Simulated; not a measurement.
Lattice parameter c of TiS₂ (P-3m1, No. 164, c of the one-layer cell with 3 atoms, a third of that of the 9-atom cell that was run; start mp-2156) at several levels of theory

No measured value is used here.

```json
[
 {"level (code)": "LDA", "value (Å)": "?"},
 {"level (code)": "PBE", "value (Å)": "6.586"},
 {"level (code)": "PBEsol", "value (Å)": "5.637"},
 {"level (code)": "PBE-D3(BJ)", "value (Å)": "5.519"},
 {"level (code)": "PBE-D4", "value (Å)": "5.632"}
]
```

Problem. What belongs in the gaps?

Solution. 
- LDA, value (Å): 5.438

LDA, PBE, PBEsol, PBE-D3(BJ), PBE-D4: the relaxation could not lower the start's symmetry, so the cell can be a saddle point above a distorted one. K meshes differ between the levels. The program's density-functional and Hartree–Fock values are scalar-relativistic unless marked +SOC, with PAW data made under PBE.

A start named mp-… is a Materials Project structure, which need not be a measured phase.
